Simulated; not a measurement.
**CuI: 6 layers**

Base system: CuI in the zinc blende structure (space group F-43m, No. 216; a = 6.0793 Å). Axes: x, y, z lie along the cube axes.

The change: a free-standing slab of 6 layers (12 atoms, 2 a layer) is cut normal to [110], with 15 Å of vacuum and the in-plane cell held at bulk.

The values are results of plane-wave PAW DFT at the PBE level (unnamed code 420 eV), no spin-orbit coupling, not measurements. Γ-centred 8×6×1 mesh, Fermi–Dirac width 0.05 eV, for the changed cell.

- Shortest interatomic distance: 4.804 bohr (base 4.975 bohr)
- Band gap: 1.47 eV (base 1.10 eV)
- Gap character: direct at Γ
- Valence-band top at Γ (three highest levels, from the VBM): 0.00, -0.09, -0.20 eV (base 0.00, 0.00, 0.00 eV)
- Excess energy per area of both faces (slab less bulk energy over the cell's area: twice a surface energy): 0.16 J/m²
- Thickness between the outermost nuclei: 11.03 Å
- Change of the spacing d12 from its bulk value of 2.149 Å: -13.9 %
- Change of the spacing d23 from its bulk value of 2.149 Å: +1.1 %

Cost of the whole job for the changed cell (relaxation, final SCF and bands): roughly 19 core-minutes.

The excess energy carries the mismatch between the slab's and the bulk's meshes. With I present, leaving out spin-orbit coupling can change the band edges. Whether these cells are dynamically stable was not tested. The final runs are not spin-polarised. Labels are those of the standard path for the cell's own space group.
